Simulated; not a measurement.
Step 4 of the relaxation of Yb on the Zr site in polar orthorhombic ZrO2, charge 0: positions (Å) and forces (eV/Å). Method: PBE, PAW (plane waves to 420 eV). 2×2×2 shifted k-points, spin-polarised from a moment of 2 μB. The relaxation began from the geometry relaxed at the charge before, with small random moves.

```
96
Lattice="10.6476 0.0000 0.0000 0.0000 10.1959 0.0000 0.0000 0.0000 10.2564" Properties=species:S:1:pos:R:3:forces:R:3 pbc="T T T"
Yb     0.1607     1.3384     1.3600    0.0430   -0.0023    0.1646
Zr     2.5039     1.3552     3.9092    0.0218   -0.0113   -0.0011
Zr     2.8251     3.7345     1.3129   -0.0778    0.0867   -0.0789
Zr     5.1531     3.7404     3.8895    0.0165    0.0899    0.0571
O      0.7570     0.3266     3.2646    0.0040    0.0184    0.0255
O      1.2797     2.7979     0.0253    0.0335   -0.0038   -0.0496
O      1.4679     2.7665     2.6535   -0.0400   -0.0934   -0.0505
O      1.9938     0.3135     0.5543   -0.0223    0.0132   -0.0343
O      3.3749     4.7665     3.1593    0.0182   -0.0300   -0.0105
O      3.8930     2.3558     0.0489    0.0193   -0.0242    0.0061
O      4.1107     2.3737     2.6135   -0.0076   -0.0448    0.0069
O      4.6040     4.7596     0.5870   -0.0079   -0.0042   -0.0060
Zr     0.1641     1.3556     6.4526    0.0098    0.0137   -0.0025
Zr     2.5023     1.3674     9.0090   -0.0301    0.0439    0.0595
Zr     2.8234     3.7403     6.4578    0.0263    0.1426   -0.0182
Zr     5.1622     3.7351     9.0198   -0.0288    0.1031   -0.0514
O      0.7150     0.3372     8.2926    0.0201    0.0291   -0.0321
O      1.2117     2.7378     5.1913   -0.0183   -0.0439   -0.0184
O      1.4503     2.7237     7.7336   -0.0165   -0.0387    0.0081
O      1.9637     0.3520     5.7616   -0.0041    0.0146    0.0008
O      3.3752     4.7610     8.2870    0.0272   -0.0244    0.0084
O      3.8753     2.3782     5.1851    0.0038   -0.0454   -0.0056
O      4.1198     2.3763     7.7408   -0.0226   -0.0354    0.0193
O      4.6035     4.7671     5.7181   -0.0023   -0.0070   -0.0090
Zr     0.1573     6.4573     1.3283    0.0298   -0.0991    0.0036
Zr     2.4939     6.4587     3.8945   -0.0527   -0.0586    0.0238
Zr     2.8278     8.8194     1.3322   -0.0265   -0.0324   -0.0063
Zr     5.1583     8.8444     3.8879   -0.0033   -0.0323    0.0365
O      0.7084     5.4489     3.1667    0.0026    0.0075    0.0121
O      1.1995     7.8236     0.0497    0.0156    0.0422    0.0094
O      1.4463     7.8339     2.6209    0.0012    0.0386   -0.0011
O      1.9552     5.4610     0.6143    0.0101   -0.0105    0.0001
O      3.3875     9.8622     3.1488    0.0080    0.0085   -0.0015
O      3.8726     7.4654     0.0520    0.0211    0.0377    0.0083
O      4.1107     7.4637     2.6174    0.0172    0.0216   -0.0067
O      4.6095     9.8594     0.5891    0.0143    0.0095    0.0034
Zr     0.1674     6.4526     6.4613    0.0051   -0.0792   -0.0015
Zr     2.4954     6.4516     9.0268   -0.0372   -0.0899   -0.0045
Zr     2.8305     8.8426     6.4647   -0.0070   -0.0615   -0.0355
Zr     5.1607     8.8433     9.0111    0.0056   -0.0499    0.0001
O      0.7172     5.4320     8.2863   -0.0091   -0.0210    0.0130
O      1.2049     7.8260     5.1878    0.0135    0.0403   -0.0010
O      1.4604     7.8191     7.7449    0.0010    0.0438    0.0072
O      1.9458     5.4355     5.7211    0.0007   -0.0106   -0.0057
O      3.3941     9.8632     8.2754   -0.0006   -0.0006    0.0051
O      3.8672     7.4711     5.1820    0.0070    0.0386   -0.0009
O      4.1174     7.4652     7.7471    0.0053    0.0465    0.0134
O      4.6084     9.8659     5.7085    0.0013    0.0009   -0.0068
Zr     5.4855     1.3707     1.3261    0.0224   -0.0151    0.0103
Zr     7.8203     1.3655     3.8828   -0.0096    0.0101    0.0114
Zr     8.1424     3.7434     1.3223    0.0672    0.0571    0.0193
Zr    10.4836     3.7489     3.8983   -0.0329    0.1288   -0.0022
O      6.0488     0.3348     3.1465   -0.0205    0.0078   -0.0096
O      6.5270     2.7298     0.0521   -0.0068   -0.0283    0.0054
O      6.7590     2.7377     2.6132   -0.0079   -0.0347   -0.0083
O      7.2715     0.3331     0.5835   -0.0085    0.0178   -0.0141
O      8.7016     4.7856     3.1496    0.0039   -0.0111   -0.0113
O      9.1564     2.4082     0.0229   -0.0065   -0.0311   -0.0093
O      9.3872     2.4173     2.6459   -0.0136   -0.0049   -0.0158
O      9.9374     4.7597     0.5978   -0.0373   -0.0171   -0.0072
Zr     5.4904     1.3569     6.4525    0.0186    0.0254   -0.0328
Zr     7.8274     1.3611     9.0120   -0.0073    0.0203    0.0096
Zr     8.1520     3.7415     6.4596   -0.0012    0.1048   -0.0651
Zr    10.4904     3.7268     9.0302    0.0557    0.1037    0.0561
O      6.0441     0.3344     8.2707    0.0040    0.0023    0.0156
O      6.5319     2.7317     5.1797   -0.0027   -0.0291   -0.0005
O      6.7800     2.7308     7.7448   -0.0049   -0.0377    0.0112
O      7.2680     0.3360     5.7080   -0.0030    0.0127    0.0027
O      8.7047     4.7665     8.2727    0.0089   -0.0086    0.0122
O      9.1950     2.3704     5.1886    0.0104   -0.0404   -0.0076
O      9.4431     2.3680     7.7407    0.0059   -0.0295   -0.0034
O      9.9287     4.7678     5.7184   -0.0212   -0.0269   -0.0022
Zr     5.4833     6.4523     1.3225   -0.0053   -0.0429    0.0290
Zr     7.8137     6.4592     3.8940   -0.0087   -0.0634    0.0500
Zr     8.1377     8.8187     1.3207    0.0212    0.0052   -0.0042
Zr    10.4728     8.8318     3.9061    0.0105   -0.0390   -0.0245
O      6.0336     5.4321     3.1499    0.0050    0.0154   -0.0162
O      6.5265     7.8302     0.0546    0.0097    0.0093   -0.0029
O      6.7676     7.8242     2.6220   -0.0210    0.0100   -0.0060
O      7.2580     5.4366     0.5833   -0.0081   -0.0068    0.0056
O      8.7212     9.8826     3.1283   -0.0020    0.0023    0.0060
O      9.1873     7.4292     0.0509   -0.0045    0.0265   -0.0045
O      9.4272     7.4717     2.6148   -0.0148    0.0288    0.0041
O      9.8967     9.7738     0.5482    0.0149    0.0684   -0.0186
Zr     5.4826     6.4573     6.4552    0.0107   -0.0903   -0.0417
Zr     7.8179     6.4444     9.0128    0.0112   -0.0090   -0.0302
Zr     8.1431     8.8438     6.4568   -0.0179   -0.0574   -0.0232
Zr    10.4805     8.8340     8.9993   -0.0077   -0.0975    0.0033
O      6.0373     5.4306     8.2779    0.0033   -0.0142    0.0219
O      6.5248     7.8283     5.1838    0.0000    0.0265   -0.0147
O      6.7759     7.8230     7.7452   -0.0049    0.0321    0.0179
O      7.2643     5.4337     5.7166    0.0091   -0.0054    0.0044
O      8.7021     9.8632     8.2666   -0.0054    0.0195    0.0201
O      9.1859     7.4700     5.1796    0.0033    0.0297   -0.0021
O      9.4365     7.4649     7.7371   -0.0168    0.0233    0.0136
O      9.9270     9.8527     5.7297    0.0173    0.0160   -0.0042
```

The cell's energy here lies 0.008 eV above the relaxed end, reached after 7 steps.
